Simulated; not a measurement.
```
CELL_PARAMETERS angstrom
      4.05614     0.00000     0.00000
      0.00000     4.05614     0.00000
      0.00000     0.00000     4.05614
ATOMIC_POSITIONS crystal
  K  0.00000 0.00000 0.00000
  Nb 0.50000 0.50000 0.50000
  O  0.00000 0.50000 0.50000
  O  0.50000 0.50000 0.00000
  O  0.50000 0.00000 0.50000
```

No spin polarisation.

Method: r2SCAN, PAW, 500 eV (scalar-relativistic without spin-orbit coupling). k-mesh 8×8×8 (Γ-centred); smearing 0.05 eV (Fermi–Dirac).

Q: Predict the band gap, space group and smallest direct gap.

A: 
```json
{
 "band_gap": "1.84 eV",
 "space_group": "Pm-3m (No. 221)",
 "smallest_direct_gap": "2.53 eV"
}
```

The cells carry an imposed strain or load. Stability against distortions was not tested. The cell was made from KNbO$_{3}$ in the cubic perovskite structure (space group Pm-3m, No. 221) by this change: isotropic strain +1.50 %. Many cubic perovskites are stable only at high temperature; tilts and polar distortions were not tested. This is not the structure that KNbO3 has at room temperature and ambient pressure.
